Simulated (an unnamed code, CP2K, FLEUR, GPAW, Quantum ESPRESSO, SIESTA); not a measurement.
**MnF2 (P4_2/mnm, 6 atoms in the cell) computed with different codes at matched settings**

Self-consistent single point, at a second geometry (lattice scaled by 0.98). First geometry:

```xyz
6
Lattice="4.9208 0.0000 0.0000 0.0000 4.9208 0.0000 0.0000 0.0000 3.3429" Properties=species:S:1:pos:R:3 pbc="T T T"
Mn     2.4604     2.4604     1.6714
Mn     0.0000     0.0000     0.0000
F      3.4208     3.4208     0.0000
F      1.5000     1.5000     0.0000
F      3.9604     0.9604     1.6714
F      0.9604     3.9604     1.6714
```
Moments meant for the start (each program seeds them in its own way; μB, in the order of the atoms Mn Mn F F F F): 4.0 4.0 0.0 0.0 0.0 0.0.

Shared settings, as the unnamed code writes them: kpoints.mp_grid.grid = 4 4 5; scf.occupations.method = fermi_dirac; scf.occupations.width = 0.0037 Ry. Potentials and cutoffs stand in the table.

```json
[
 {"code": "SIESTA", "model": "GGA PBE, numerical atomic orbitals DZP, PseudoDojo PBE standard norm-conserving potentials (rewritten from UPF to PSML)", "ΔF from the first geometry (meV/atom)": "-2.1", "pressure (GPa)": "3.03", "largest force (eV/Å)": "0.031", "gap on the mesh (eV)": "1.388", "size of the net moment (μB/atom)": "1.67", "cutoff": "grid 350 Ry"},
 {"code": "unnamed code", "model": "PBE, default PAW files", "ΔF from the first geometry (meV/atom)": "19.2", "pressure (GPa)": "6.61", "largest force (eV/Å)": "0.055", "gap on the mesh (eV)": "–", "size of the net moment (μB/atom)": "1.67", "cutoff": "default"},
 {"code": "FLEUR", "model": "PBE, all-electron FLAPW (FLEUR), scalar-relativistic valence", "ΔF from the first geometry (meV/atom)": "22.7", "pressure (GPa)": "–", "largest force (eV/Å)": "–", "gap on the mesh (eV)": "1.121", "size of the net moment (μB/atom)": "1.67", "cutoff": "Kmax 4.5 1/bohr"},
 {"code": "CP2K", "model": "PBE, GPW, DZVP-MOLOPT-SR-GTH basis, GTH-PBE potentials (GTH_POTENTIALS)", "ΔF from the first geometry (meV/atom)": "17.5", "pressure (GPa)": "7.48", "largest force (eV/Å)": "0.081", "gap on the mesh (eV)": "1.159", "size of the net moment (μB/atom)": "1.67", "cutoff": "grid 600 Ry"},
 {"code": "Quantum ESPRESSO", "model": "PBE, PseudoDojo standard norm-conserving (PBE) pseudopotentials", "ΔF from the first geometry (meV/atom)": "17.9", "pressure (GPa)": "6.94", "largest force (eV/Å)": "0.048", "gap on the mesh (eV)": "1.203", "size of the net moment (μB/atom)": "1.67", "cutoff": "100 Ry"},
 {"code": "GPAW", "model": "PBE, GPAW PAW datasets PBE (gpaw-data 1.0.1)", "ΔF from the first geometry (meV/atom)": "26.4", "pressure (GPa)": "–", "largest force (eV/Å)": "0.056", "gap on the mesh (eV)": "0.843", "size of the net moment (μB/atom)": "1.67", "cutoff": "900 eV"}
]
```

For the unnamed code (by 0.6 GPa) the energy change implies a higher mean pressure, against the two pressures, than for the other programs: a sign of finite-basis (Pulay) stress.

A dash marks a value that a program does not give, or that is left out as unsure.

No gap is tabulated for the unnamed code: it is not read from that output, or partly filled or unconverged empty levels leave it unsure.

Gaps are read on the mesh.

All values are for the ferromagnetic state, with the two Mn moments parallel; the ground state of rutile MnF2 is antiferromagnetic and was not run here. The unnamed code warned that, by what it read of turns of the moments, another magnetic order lies lower.

The spread over the programs that give each value: ΔF from the first geometry within 28.5 meV/atom; pressure within 4.45 GPa; largest force within 0.050 eV/Å; gap on the mesh within 0.545 eV; size of the net moment within 0.00 μB/atom.

SIESTA and CP2K use small atom-centred bases, whose incompleteness enters pressures, forces and empty levels differently from a plane-wave cutoff. FLEUR treats all electrons, but the usual bases taken here (sphere radii, linearisation, local orbitals, empty states) were not tested for convergence, so the values are no reference for the others. The unnamed code's pressure is given at a fixed set of plane waves, as the other plane-wave codes print theirs; with its correction for the finite basis it is 7.25 GPa (the shift of 0.64 GPa shows how far the cutoff is from converged). The pressure of GPAW is left out: its cutoff lies under the one at which its stress was checked. In the pressure, SIESTA (by 3.74) lies more than 1 GPa from the median of the plane-wave programs. In the force vectors, CP2K (by 0.135) lies more than 0.08 eV/Å from the median of the plane-wave programs.

The shared mesh stands for a supercell whose shortest vector is 16 Å; convergence with the mesh was not tested here.

The starting cell comes from a database of computed structures (which also holds hypothetical and non-ambient phases and stackings), without a prior relaxation at this level. Its lattice was rescaled by a random factor within 2.5 % of one. For this run, on top of that: lattice scaled by 0.98.

Left out of this page: Elk (unsound by tests on forces, stress, charge or solver warnings).

Keys are those of the unnamed code.
